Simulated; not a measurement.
```yaml
crystal:
  lattice:
    - [3.06177, 0.00000, 0.00000]
    - [0.00000, 4.33000, 0.00000]
    - [0.00000, 0.00000, 15.17691]
  atoms:
    - { symbol: Mg, position: [0.00000, 0.00000, 0.99879] }
    - { symbol: O, position: [0.00000, 0.50000, 0.00107] }
    - { symbol: Mg, position: [0.50000, 0.50000, 0.09778] }
    - { symbol: O, position: [0.50000, 0.00000, 0.09778] }
    - { symbol: Mg, position: [0.00000, 0.00000, 0.19677] }
    - { symbol: O, position: [0.00000, 0.50000, 0.19449] }
    - { symbol: Zn, position: [0.50000, 0.50000, 0.29564] }
    - { symbol: O, position: [0.50000, 0.00000, 0.29409] }
    - { symbol: Zn, position: [0.00000, 0.00000, 0.39578] }
    - { symbol: O, position: [0.00000, 0.50000, 0.39619] }
    - { symbol: Zn, position: [0.50000, 0.50000, 0.49704] }
    - { symbol: O, position: [0.50000, 0.00000, 0.49679] }
    - { symbol: Zn, position: [0.00000, 0.00000, 0.59778] }
    - { symbol: O, position: [0.00000, 0.50000, 0.59778] }
    - { symbol: Zn, position: [0.50000, 0.50000, 0.69852] }
    - { symbol: O, position: [0.50000, 0.00000, 0.69878] }
    - { symbol: Zn, position: [0.00000, 0.00000, 0.79978] }
    - { symbol: O, position: [0.00000, 0.50000, 0.79937] }
    - { symbol: Zn, position: [0.50000, 0.50000, 0.89992] }
    - { symbol: O, position: [0.50000, 0.00000, 0.90147] }
```

Calculation: PBE (plane waves to 420 eV, PAW). No spin–orbit coupling; PBE gaps are too small against experiment. Its k-point mesh 8×6×2, Fermi–Dirac width 0.01 eV.

Problem. This cell holds two materials in layers. Name them, and give its gap.

Solution. A (110) superlattice of 3 layers of MgO and 7 of ZnO (both in the rock salt type), in-plane lattice that of ZnO; the cell holds Mg3O10Zn7 (ZnO held in this type, which need not be the stable form).
The strain of bulk MgO held on this lattice, in plane and along the normal is +1.80 %, then -0.65 % and the PBE gap of the superlattice over the mesh and listed points off it is 1.35 eV.
